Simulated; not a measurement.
# ZnSiP2: response to strain

Start from ZnSiP₂ in the chalcopyrite structure (space group I-42d, No. 122).

```xyz
8
Lattice="-2.6766 2.6766 5.2224 2.6766 -2.6766 5.2224 2.6766 2.6766 -5.2224" Properties=species:S:1:pos:R:3 pbc="T T T"
Zn     0.0000     2.6766     2.6112
Zn     0.0000     0.0000     0.0000
Si     2.6766     0.0000     2.6112
Si     0.0000     0.0000     5.2224
P      1.3383     1.4161    -1.3056
P      1.3383     1.2605     3.9168
P      3.9371     1.3383     1.3056
P     -1.2605     1.3383     6.5280
```

Cartesian axes are those of the cell as printed.

Strains are applied to the cell and any free atomic positions relax; under biaxial strain the out-of-plane vector relaxes too.

Calculations: PBEsol, PAW, 420 eV (no spin-orbit coupling).

Notes on the quantities. pressure: mean of the normal stresses, compression positive; energy relative to the base: free energy F.

```json
[
 {"case": "base", "pressure": "0.0 kbar", "band gap": "1.16 eV", "volume per atom": "18.71 Å³", "energy relative to the base": "0 meV/atom"},
 {"case": "biaxial strain −0.90 %, plane normal [001], relaxed out of plane", "pressure": "8.8 kbar", "band gap": "1.24 eV", "volume per atom": "18.53 Å³", "energy relative to the base": "+1.4 meV/atom"},
 {"case": "biaxial strain −0.63 %, plane normal [001], relaxed out of plane", "pressure": "6.1 kbar", "band gap": "1.24 eV", "volume per atom": "18.59 Å³", "energy relative to the base": "+0.7 meV/atom"},
 {"case": "biaxial strain +0.58 %, plane normal [001], relaxed out of plane", "pressure": "-5.4 kbar", "band gap": "1.09 eV", "volume per atom": "18.82 Å³", "energy relative to the base": "+0.6 meV/atom"},
 {"case": "biaxial strain +3.72 %, plane normal [001], relaxed out of plane", "pressure": "-30.6 kbar", "band gap": "0.79 eV", "volume per atom": "19.37 Å³", "energy relative to the base": "+21 meV/atom"},
 {"case": "uniaxial strain ε_yy = −4.59 %", "pressure": "47.5 kbar", "band gap": "0.90 eV", "volume per atom": "17.85 Å³", "energy relative to the base": "+18 meV/atom"}
]
```

No phonon test of stability was made.
